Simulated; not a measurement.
Some atoms of an NVE trajectory of WC (hexagonal), cell W36C36, begun in the crystal structure [in the run: it stayed crystalline; mean temperature 922 K (target 900 K); density 15.21 g/cm³, volume +3 % from the start crystal's]; time step 1.5 fs, velocity Verlet. The numbers are results of PBE (plane waves, PAW), not measurements. On the run's last frame a denser k-mesh moved the forces by 0.049 eV/Å rms, the static pressure by 0.01 GPa and the free energy by -1 meV/atom, which is about how far such values are converged.

```csv
atom,mass (u),x y z (Å),v (Å/fs),F (eV/Å)
W4,183.840,1.38346 2.65230 -0.16722,-0.000686 -0.002619 0.000640,0.0355 -5.1707 2.7969
C18,12.011,1.48948 9.26893 4.33675,-0.012091 -0.002259 -0.013181,-0.5951 -0.2890 -0.6306
W20,183.840,1.41692 7.59700 2.83065,-0.001196 -0.000039 0.000463,1.8904 0.7195 0.0641
W48,183.840,4.46205 7.49461 5.69671,-0.000484 -0.000674 0.001630,-1.2570 0.8628 2.6124
W52,183.840,7.31254 2.47152 -0.07138,0.002226 0.001170 0.002059,-0.7757 -0.8682 0.3074
C66,12.011,7.42264 9.26183 4.24207,-0.006489 -0.001118 0.000769,-2.3657 -0.2489 0.4622
```

Give their positions one step later.

x' = x + vΔt + FΔt²/(2m), with 1 eV/(Å·u) = 0.0096485 Å/fs².
```json
[
 {"atom": "W4", "x' y' z' (Å)": "1.38244 2.64807 -0.16610"},
 {"atom": "C18", "x' y' z' (Å)": "1.47081 9.26528 4.31641"},
 {"atom": "W20", "x' y' z' (Å)": "1.41524 7.59698 2.83135"},
 {"atom": "W48", "x' y' z' (Å)": "4.46125 7.49365 5.69931"},
 {"atom": "W52", "x' y' z' (Å)": "7.31584 2.47323 -0.06827"},
 {"atom": "C66", "x' y' z' (Å)": "7.41076 9.25992 4.24364"}
]
```
